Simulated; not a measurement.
## A computed series for KI: response to strain

The parent structure is KI in the rock salt structure (space group Fm-3m, No. 225).

```yaml
crystal:
  lattice:
    - [0.00000, 3.59121, 3.59121]
    - [3.59121, 0.00000, 3.59121]
    - [3.59121, 3.59121, 0.00000]
  atoms:
    - { symbol: K, position: [0.00000, 0.00000, 0.00000] }
    - { symbol: I, position: [0.50000, 0.50000, 0.50000] }
```

Cartesian axes are those of the cell as printed.

Strains are applied to the cell and any free atomic positions relax; under biaxial strain the out-of-plane vector relaxes too.

Calculations: PBE (plane waves to 420 eV, PAW, no spin-orbit coupling).

Notes on the quantities. in-plane stress: mean in-plane stress (compression positive); energy relative to the base: free energy F.

| change | out-of-plane strain | in-plane stress | energy relative to the base |
|---|---|---|---|
| base | – | – | 0 meV/atom |
| biaxial strain −2.50 %, plane normal [111], relaxed out of plane | +2.54 % | +0.4 GPa | +2.9 meV/atom |
| biaxial strain −1.25 %, plane normal [111], relaxed out of plane | … | … | +0.7 meV/atom |
| biaxial strain −0.83 %, plane normal [111], relaxed out of plane | +0.85 % | +0.1 GPa | +0.3 meV/atom |
| biaxial strain −0.42 %, plane normal [111], relaxed out of plane | +0.43 % | +0.1 GPa | +0.1 meV/atom |
| biaxial strain +0.42 %, plane normal [111], relaxed out of plane | -0.44 % | -0.1 GPa | +0.1 meV/atom |
| biaxial strain +0.83 %, plane normal [111], relaxed out of plane | -0.87 % | -0.1 GPa | +0.3 meV/atom |
| biaxial strain +1.25 %, plane normal [111], relaxed out of plane | -1.31 % | -0.2 GPa | +0.7 meV/atom |
| biaxial strain +1.67 %, plane normal [111], relaxed out of plane | -1.76 % | -0.2 GPa | +1.2 meV/atom |
| biaxial strain +2.08 %, plane normal [111], relaxed out of plane | -2.20 % | -0.3 GPa | +1.8 meV/atom |

Problem. Some entries are withheld; estimate them.

Solution. 
- biaxial strain −1.25 %, plane normal [111], relaxed out of plane, out-of-plane strain: +1.28 %
- biaxial strain −1.25 %, plane normal [111], relaxed out of plane, in-plane stress: +0.2 GPa

Stability against distortions was not tested.

The program is an electronic-structure code.
